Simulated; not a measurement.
## Worked example: self-consistent single point of Li₂ZrN₂ (P3m1, 5 atoms in the cell) in the unnamed code

Method: PBEsol, default PAW files made with PBE (plane waves; the unnamed code).

This input was run:

Unnamed-code input:
```yaml
crystal:
  lattice:
    - [3.288145, 0.000000, 0.000000]
    - [-1.644072, 2.847617, 0.000000]
    - [0.000000, 0.000000, 5.450111]
  atoms:
    - { symbol: Li, position: [0.666667, 0.333333, 0.392744] }
    - { symbol: Li, position: [0.333333, 0.666667, 0.616430] }
    - { symbol: Zr, position: [0.000000, 0.000000, 0.000000] }
    - { symbol: N, position: [0.666667, 0.333333, 0.776900] }
    - { symbol: N, position: [0.333333, 0.666667, 0.223100] }
basis:
  ecutwfc: 420.0
kpoints:
  mp_grid:
    grid: [9, 9, 5]
hamiltonian:
  xc: pbesol
  pseudopotentials:
    kind: paw
scf:
  occupations:
    method: fermi_dirac
    width: 0.02
output:
  forces: true
  eigenvalues: true
  stress: true
```

Log, with long lists cut:

```
WARN the atoms were moved onto the symmetric positions of the space group found under crystal.symmetry.tolerance 1.0e-5 (fractional …
WARN dft: RAYON_NUM_THREADS=1 ignored (pool sized by the plan → 1); use --threads N
Pseudopotentials: kind: paw
Pseudopotential: Li, paw, valence charge 3
Pseudopotential: Zr, paw, valence charge 12
Pseudopotential: N, paw, valence charge 5
Crystal: 5 atoms, lattice volume = 51.031 Å³
Basis set: ecut = 420 eV, 1003 PW (Γ), exchange–correlation on 48×48×80 points (8 copies of the dense FFT grid, shifted against one another)
Bands: 19, of which v1, the nominal top of the filled ones, is band 14 counted from 1 (13 counted from 0)
Symmetry: 6 space group operations
Space group: P3m1 (ITA 156), of the structure as read, at distance tolerance 3.7e-5 Å
k-points: 50 of 405 (time reversal used)
PAW frozen core: Zr, regenerated for the run's functional, and the local potential with it
PAW frozen core: N, regenerated for the run's functional, and the local potential with it
Initial density: superposition of atomic densities (neutral atoms: chi_scale 0, normalization atom), corrected by the library's trained network
Initial wavefunctions: pseudopotential atomic-orbital guess
Eigensolver: davidson
Functional: x = pbesol(κ = 0.804, μ = 0.12345679012345678), c = pbesol(β = 0.046)
SCF iter   1: F=—  HF=-5297.734653 eV  |F-HF|=—  |Δ(HF+E_count)|=         —  Δρ=1.29e-2  dr2=9.94e-2  ethr=1.77e-3  ⟨swp⟩=6.0  Hψ=4389  notcnv=0
all-band conjugate gradients solve this SCF's bands
preconditioner: auto → none
SCF iter   2: F=—  HF=-5297.712711 eV  |F-HF|=—  |Δ(HF+E_count)|=   2.19e-2  Δρ=2.51e-3  dr2=5.19e-3  ethr=3.55e-4  ⟨swp⟩=2.3  Hψ=1661  notcnv=0  defer=49
SCF iter   3: F=—  HF=-5297.711596 eV  |F-HF|=—  |Δ(HF+E_count)|=   1.11e-3  Δρ=7.62e-4  dr2=2.88e-4  ethr=1.86e-5  ⟨swp⟩=2.0  Hψ=1361  notcnv=0  defer=50
SCF iter   4: F=—  HF=-5297.711548 eV  |F-HF|=—  |Δ(HF+E_count)|=   4.85e-5  Δρ=2.76e-4  dr2=4.15e-5  ethr=1.03e-6  ⟨swp⟩=2.2  Hψ=1265  notcnv=0  defer=50
SCF iter   5: F=—  HF=-5297.711556 eV  |F-HF|=—  |Δ(HF+E_count)|=   7.74e-6  Δρ=7.22e-5  dr2=1.18e-6  ethr=1.48e-7  ⟨swp⟩=2.0  Hψ=1179  notcnv=0  defer=50
SCF iter   6: F=-5297.711556 eV  HF=-5297.711556 eV  |F-HF|=8.55e-10  |Δ(HF+E_count)|=   4.15e-7  Δρ=7.90e-6  dr2=2.28e-8  ethr=3.57e-10  ⟨swp⟩=7.8  Hψ=4360  notcnv=0
SCF 1 converged in 6 iterations: F = -5297.711556 eV  dr2 = 2.28e-8
SCF converged after 6 iterations
Free energy (F): -5297.711556 eV
Harris-Foulkes:  -5297.711556 eV  (|F-HF|=8.55e-10)
Internal energy: -5297.711556 eV  (E = F + TS)
E sigma→0 (E₀):  -5297.711556 eV
Fermi energy:    10.243680 eV
--- Per-component energies (eV) ---
  E_band       = -240.567404
  E_kinetic    = 640.235221
  E_local      = -1319.404284  (includes V_loc(G=0)·N_el)
  E_nonlocal   = 103.079658
  E_hartree    = 425.331457
  E_xc         = -303.916722
  E_vxc        = -374.116438  (∫ρ·V_xc dr)
  E_paw        = -3182.501934  (= ΣΔE_a)
  E_vpaw       = -141.020628  (= ΣTr[D̂ρ^β])
  E_aug_tail   = 0.000211  (compensation charges beyond the density's cutoff)
  E_ewald      = -1660.757082
  E_core_change = 0.221918  (= ΣΔE_core)
  E_smearing   = -0.000000  (= −TS)
  E_closure    = -0.000000  (closes the sum)
  Σ components = -5297.711556   (vs F -5297.711556, Δ=0.00e0)
--- Forces (eV/Å), atoms counted from 1 ---
  atom   1  Li     0.00000000     0.00000000    -0.39019188
  atom   2  Li    -0.00000000     0.00000000     0.11090089
  atom   3  Zr     0.00000000    -0.00000000     0.23794606
  atom   4  N     -0.00000000     0.00000000     0.20413800
  atom   5  N      0.00000000     0.00000000    -0.16278418
  max |Σ_I F_I| component: 8.89e-6 eV/Å
--- Stress (GPa, compression-positive) ---
       -4.556862       0.000000       0.000000
        0.000000      -4.556862      -0.000000
        0.000000      -0.000000      -4.137941
  P = ⅓ Tr σ = -4.4172 GPa (-44.172 kbar)
  The stress holds the Pulay correction. Without it, at fixed plane waves, as pw.x and ABINIT print it: P = -4.7801 GPa
--- Band table (eV; the first three rows and the last of 50) ---
  k-point 0: bands = ["-38.5153", "-34.3497", "-34.1427", "-16.7793", "-16.2832", "-16.2832", "-3.9921", "-2.4350", "4.8345", "6.6385", "6.6385", "8.9660", "9.4013", "9.4013", "12.3042", "12.3042", "12.9478", "14.1656", "16.0371"]
  k-point 1: bands = ["-38.5152", "-34.3502", "-34.1422", "-16.7792", "-16.2832", "-16.2832", "-3.9683", "-2.4845", "5.0872", "6.6639", "6.6639", "8.4768", "9.3277", "9.3277", "12.2778", "12.2778", "13.1386", "14.5550", "16.2452"]
  k-point 2: bands = ["-38.5152", "-34.3510", "-34.1415", "-16.7791", "-16.2832", "-16.2832", "-3.9267", "-2.5664", "5.6677", "6.7072", "6.7072", "7.5866", "9.2102", "9.2102", "12.2352", "12.2352", "13.4075", "15.4846", "16.3454"]
  k-point 49: bands = ["-38.4235", "-34.2561", "-34.2195", "-16.8230", "-16.8226", "-16.5714", "-2.8472", "-2.7720", "6.1693", "6.2142", "6.4535", "7.3683", "7.3913", "7.4378", "12.8926", "13.4501", "13.5065", "15.2563", "17.2270"]
```

The run converged in 6 iterations.

The starting cell comes from a database of computed structures (which also holds hypothetical and non-ambient phases and stackings), without a prior relaxation at this level. Its lattice was rescaled by up to half a per cent. One atom was moved a little off its site on purpose. With a pressure of about -4 GPa the cell is away from its equilibrium volume at this level. The unnamed code's pressure includes its estimate of the finite-basis (Pulay) stress. Another mesh or the band path of this cell gives a smaller gap, so this value is not converged in the mesh.
